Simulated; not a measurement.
Response to strain in BeSe

Base system: BeSe in the zinc blende structure (space group F-43m, No. 216; a = 5.1776 Å). Axes: x, y, z lie along the cube axes.

Strains are applied to the cell and any free atomic positions relax.

All numbers come from Kohn–Sham DFT with the PBE functional, run with PAW and 420 eV plane waves, without spin-orbit coupling.

Notes on the quantities. energy relative to the base: free energy F.

```
variant                         volume per atom    gap character  energy relative to the base  band gap
------------------------------  ---------------  ---------------  ---------------------------  --------
base                                   17.35 Å³                –                   0 meV/atom   2.67 eV
uniaxial strain ε_zz = −3.00 %         16.83 Å³  indirect, Γ → M                +6.4 meV/atom   2.37 eV
uniaxial strain ε_zz = −2.50 %         16.92 Å³  indirect, Γ → M                +4.4 meV/atom   2.42 eV
uniaxial strain ε_zz = −1.50 %         17.09 Å³  indirect, Γ → M                +1.6 meV/atom   2.52 eV
uniaxial strain ε_zz = −1.00 %         17.18 Å³  indirect, Γ → M                +0.7 meV/atom       ___
uniaxial strain ε_zz = −0.50 %         17.26 Å³  indirect, Γ → M                +0.2 meV/atom   2.62 eV
uniaxial strain ε_zz = +0.50 %         17.44 Å³  indirect, Γ → X                +0.2 meV/atom   2.66 eV
uniaxial strain ε_zz = +1.00 %         17.52 Å³  indirect, Γ → X                +0.7 meV/atom   2.66 eV
uniaxial strain ε_zz = +2.50 %         17.78 Å³  indirect, Γ → X                +4.2 meV/atom   2.63 eV
uniaxial strain ε_zz = +3.00 %         17.87 Å³  indirect, Γ → X                +6.0 meV/atom   2.62 eV
```

Problem. Some entries are withheld; estimate them.

Solution. 
- uniaxial strain ε_zz = −1.00 %, band gap: 2.57 eV

Stability against distortions was not tested. Labels are those of the standard path for the cell's own space group.
